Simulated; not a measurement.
**BaTiO3, response to strain**

The parent structure is BaTiO$_{3}$ (space group R3m, No. 160).

```xyz
5
Lattice="2.8637 1.6534 2.3570 -2.8637 1.6534 2.3570 0.0000 -3.3068 2.3570" Properties=species:S:1:pos:R:3 pbc="T T T"
Ba     0.0000     0.0000     0.0249
Ti     0.0000     0.0000     3.6615
O     -1.4012     0.8090     4.5956
O      0.0000    -1.6179     4.5956
O      1.4012     0.8090     4.5956
```

Cartesian axes are those of the cell as printed.

Strains are applied to the cell and any free atomic positions relax; under biaxial strain the out-of-plane vector relaxes too.

Level of theory: PBE, no spin-orbit coupling, earlier PAW set.

Candidates:
(a) isotropic strain +1.13 %
(b) uniaxial strain ε_xx = +5.80 %
(c) biaxial strain −0.66 %, plane normal [001], relaxed out of plane

Notes on the quantities. energy relative to the base: free energy F.

### Question
Order them by energy relative to the base, lowest first.

### Answer
(c) biaxial strain −0.66 %, plane normal [001], relaxed out of plane (+1.0 meV/atom), (a) isotropic strain +1.13 % (+4.3 meV/atom), (b) uniaxial strain ε_xx = +5.80 % (+26 meV/atom)

No phonon test of stability was made. The final runs are not spin-polarised. This is not the structure that BaTiO3 has at room temperature and ambient pressure.
